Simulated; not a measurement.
Starting structure for Ni on the 1x1 (10-10) surface of wurtzite ZnO (cut with top plane O + Zn), one in a 2x1 cell, started at the site 'top Zn #2'.

Host crystal: wurtzite ZnO, with a band gap (PBE, scalar-relativistic without spin-orbit coupling).

```yaml
crystal:
  lattice:
    - [6.55898, 0.00000, 0.00000]
    - [0.00000, 5.29379, 0.00000]
    - [0.00000, 0.00000, 28.50000]
  atoms:
    - { symbol: O, position: [0.25000, 0.37743, 0.33452] }
    - { symbol: O, position: [0.75000, 0.37743, 0.33452] }
    - { symbol: Zn, position: [0.25000, 0.03125, 0.34633] }
    - { symbol: Zn, position: [0.75000, 0.03125, 0.34633] }
    - { symbol: O, position: [0.00000, 0.87215, 0.36753] }
    - { symbol: O, position: [0.50000, 0.87215, 0.36753] }
    - { symbol: Zn, position: [0.00000, 0.49479, 0.36289] }
    - { symbol: Zn, position: [0.50000, 0.49479, 0.36289] }
    - { symbol: O, position: [0.00000, 0.37176, 0.43285] }
    - { symbol: O, position: [0.50000, 0.37176, 0.43285] }
    - { symbol: Zn, position: [0.00000, 0.99599, 0.43628] }
    - { symbol: Zn, position: [0.50000, 0.99599, 0.43628] }
    - { symbol: O, position: [0.25000, 0.87015, 0.46746] }
    - { symbol: O, position: [0.75000, 0.87015, 0.46746] }
    - { symbol: Zn, position: [0.25000, 0.49048, 0.46515] }
    - { symbol: Zn, position: [0.75000, 0.49048, 0.46515] }
    - { symbol: O, position: [0.25000, 0.37015, 0.53254] }
    - { symbol: O, position: [0.75000, 0.37015, 0.53254] }
    - { symbol: Zn, position: [0.25000, 0.99048, 0.53485] }
    - { symbol: Zn, position: [0.75000, 0.99048, 0.53485] }
    - { symbol: O, position: [0.00000, 0.87176, 0.56715] }
    - { symbol: O, position: [0.50000, 0.87176, 0.56715] }
    - { symbol: Zn, position: [0.00000, 0.49599, 0.56372] }
    - { symbol: Zn, position: [0.50000, 0.49599, 0.56372] }
    - { symbol: O, position: [0.00000, 0.37215, 0.63247] }
    - { symbol: O, position: [0.50000, 0.37215, 0.63247] }
    - { symbol: Zn, position: [0.00000, 0.99479, 0.63711] }
    - { symbol: Zn, position: [0.50000, 0.99479, 0.63711] }
    - { symbol: O, position: [0.25000, 0.87743, 0.66548] }
    - { symbol: O, position: [0.75000, 0.87743, 0.66548] }
    - { symbol: Zn, position: [0.25000, 0.53125, 0.65367] }
    - { symbol: Zn, position: [0.75000, 0.53125, 0.65367] }
    - { symbol: Ni, position: [0.50000, 0.99479, 0.72583] }
```

Computed with PBE (plane waves to 420 eV, PAW).

Set-up: 33 atoms, 9.4 Å thick at the start under the adsorbate (thin: gaps and levels are the slab's own); mesh 3x4x1; 0.01 eV smearing; dipole correction on; 16 atoms held, the rest relaxed; held to the start's symmetry, so lower structures may exist; spin-polarised, no spin-orbit, no U, no dispersion correction. Held atoms (counted from 1): 1, 2, 3, 4, 5, 6, 7, 8, 9, 10, 11, 12, 13, 14, 15, 16.

### Question
Which atoms move most when this structure relaxes, how far, and what energy is gained?

### Answer
the energy falls by 1.15 eV. The run ends with a moment of 0.8 μB a cell, a value that depends on the mesh. At the end it is bonded to 2 O + 3 Zn. In PBE it is, or lies within 0.03 eV of, the lowest of the starts that converged. Moves over a fifth of the largest (Å, atoms counted from 1):

```
atom     Δx     Δy     Δz
----  -----  -----  -----
Ni33   0.00  -0.86  -0.58
Zn28   0.00   0.07  -0.27
Zn31   0.05  -0.07   0.19
Zn32  -0.05  -0.07   0.19
```

Path of the relaxation:

```
step  E − E_final (eV)
----  ----------------
1                1.149
2                0.855
3                0.378
4                0.155
6                0.031
7                0.003
8                0.000
9                0.000
```
